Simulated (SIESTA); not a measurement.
SIESTA run on hcp Cd (P6_3/mmc, lowered to P-3m1 by the displaced atom at the start; 2 atoms in the cell): relaxation of the atoms.

Computed with GGA PBE, numerical atomic orbitals DZP, PseudoDojo PBE standard norm-conserving potentials (rewritten from UPF to PSML) (SIESTA 5.4.2).

The change in words: one atom moved by 0.15 angstrom; MD.TypeOfRun: default → Broyden; MD.Steps: default → 40; MD.MaxForceTol: default → 0.02 eV/Ang. Reference geometry:
```xyz
2
Lattice="1.4855 -2.5730 0.0000 1.4855 2.5730 0.0000 0.0000 0.0000 5.6031" Properties=species:S:1:pos:R:3 pbc="T T T"
Cd     1.4855     0.8577     1.4008
Cd     1.4855    -0.8577     4.2024
```

Reference input (self-consistent single point, DFT, GGA PBE, numerical atomic orbitals DZP, PseudoDojo PBE standard norm-conserving potentials (rewritten from UPF to PSML)): XC.functional = GGA; XC.authors = PBE; potentials = PseudoDojo PBE standard; PAO.BasisSize = DZP; PAO.EnergyShift = 0.005 Ry; MeshCutoff = 300 Ry; kgrid.MonkhorstPack = 9 9 4; OccupationFunction = MP; OccupationMPOrder = 0; ElectronicTemperature = 0.1 eV; MaxSCFIterations = 150; SCF.Mixer.Method = Pulay. This run's input differs from it in these lines:

```diff
@@ -17,4 +17,4 @@
 %block AtomicCoordinatesAndAtomicSpecies
-     0.500000000    0.288675091    0.471476510  1
-     0.500000000   -0.288675091    1.414429530  1
+     0.500000000    0.288675663    0.521964101  1
+     0.500000000   -0.288675663    1.414429530  1
 %endblock AtomicCoordinatesAndAtomicSpecies
@@ -41,2 +41,5 @@
 Diag.ParallelOverK           true
+MD.TypeOfRun                 Broyden
+MD.Steps                     40
+MD.MaxForceTol               0.02 eV/Ang
 WriteForces                  true
```

Log, with long lists cut:

```
        iscf     Eharris(eV)        E_KS(eV)     FreeEng(eV)     dDmax    Ef(eV) dHmax(eV)
   scf:    1    -9528.272036    -9538.565858    -9538.572076  0.598843 -1.361523  7.066282
   scf:    2    -9541.114848    -9539.952889    -9539.958656  0.172994 -1.560009  3.901937
   scf:    3    -9540.821821    -9540.532104    -9540.538040  0.201338 -1.799862  0.171585
   scf:    4    -9540.528526    -9540.531754    -9540.537723  0.021865 -1.857123  0.206715
   scf:    5    -9540.452756    -9540.504399    -9540.510114  0.054731 -1.838807  0.881862
   scf:    6    -9540.547502    -9540.533870    -9540.539701  0.046763 -1.887145  0.008994
   scf:    7    -9540.533866    -9540.533868    -9540.539701  0.000057 -1.887211  0.008127
   scf:    8    -9540.533873    -9540.533871    -9540.539704  0.000397 -1.886867  0.000384
   scf:    9    -9540.533871    -9540.533871    -9540.539704  0.000025 -1.886849  0.000136
   scf:   10    -9540.533871    -9540.533871    -9540.539704  0.000007 -1.886855  0.000002
SCF Convergence by DM+H criterion
max |DM_out - DM_in|         :     0.0000071261
max |H_out - H_in|      (eV) :     0.0000019940
SCF cycle converged after 10 iterations

Using DM_out to compute the final energy and forces

siesta: E_KS(eV) =            -9540.5339

siesta: E_KS - E_eggbox =     -9540.5339

siesta: Atomic forces (eV/Ang):
     1    0.000000    0.000031   -0.515549
     2   -0.000000   -0.000031    0.515283
   Tot   -0.000000   -0.000000   -0.000266
   Max    0.515549
   Res    0.297576    sqrt( Sum f_i^2 / 3N )
   Max    0.515549    constrained

Stress tensor Voigt[x,y,z,yz,xz,xy] (kbar):      -26.18      -26.43      -17.91        0.00        0.00       -0.00
(Free)E + p*V (eV/cell)    -9539.9112
Target enthalpy (eV/cell)    -9540.5397

Broyden_optim: max_history for broyden:   5
Broyden_optim: cycle on maxit: T
   [... lines left out ...]
outcell: Cell volume (Ang**3)        :     42.8336
        iscf     Eharris(eV)        E_KS(eV)     FreeEng(eV)     dDmax    Ef(eV) dHmax(eV)
siesta: FreeEng =     -9540.578078
   [... lines left out ...]
siesta:    -0.014644    0.000000   -0.000000
siesta:     0.000000   -0.014799    0.000000
siesta:    -0.000000    0.000000   -0.006338

siesta: Cell volume =         42.833630 Ang**3

siesta: Pressure (static):
siesta:                Solid            Molecule  Units
siesta:           0.00012990          0.00013105  Ry/Bohr**3
siesta:           0.01192709          0.01203228  eV/Ang**3
siesta:          19.10930086         19.27784505  kBar
```

The run converged. 

Summary of the result:
```
Quantity                                      Value
------------------------------------  -------------
Free energy E − TS                    -9540.5781 eV
Fermi level (on the code's own zero)       -1.89 eV
Pressure                                   1.91 GPa
Largest force (vector length)            0.007 eV/Å
Relaxation steps                                  4
```

The starting cell has typed, rounded lattice constants, without a prior relaxation at this level. Its lattice was rescaled by up to half a per cent. For this run, on top of that: one atom moved by 0.15 angstrom. Values carry the incompleteness of an atom-centred basis.

Cost on one core of a shared machine: roughly 50 s.
